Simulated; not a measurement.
# PbTe, thickness series

The reference is PbTe in the rock salt structure (space group Fm-3m, No. 225).

```
CELL_PARAMETERS angstrom
      0.00000     3.22119     3.22119
      3.22119     0.00000     3.22119
      3.22119     3.22119     0.00000
ATOMIC_POSITIONS crystal
  Te 0.00000 0.00000 0.00000
  Pb 0.50000 0.50000 0.50000
```

Cartesian axes are those of the cell as printed.

Free-standing slabs (2 atom(s) a layer) normal to the z axis with 15 Å of vacuum; in-plane cell held at bulk.

Level of theory: PBEsol, no spin-orbit coupling, earlier PAW set.

Candidates:
(a) 3 layers
(b) 1 layer
(c) 6 layers

For the base:

```
Quantity    Value
--------  -------
Band gap  0.65 eV
```

Order them by band gap, lowest first.

(b) 1 layer (0.35 eV), (a) 3 layers (0.79 eV), (c) 6 layers (0.94 eV)

Spin-orbit coupling, missing from these runs, strongly narrows the gap of bulk PbTe: without it, the bulk gap here comes out larger than the measured one, although semilocal functionals usually give too small a gap. It can also shift the slabs' gaps and their order. Gaps are Kohn–Sham eigenvalue differences. Stability against distortions was not tested.
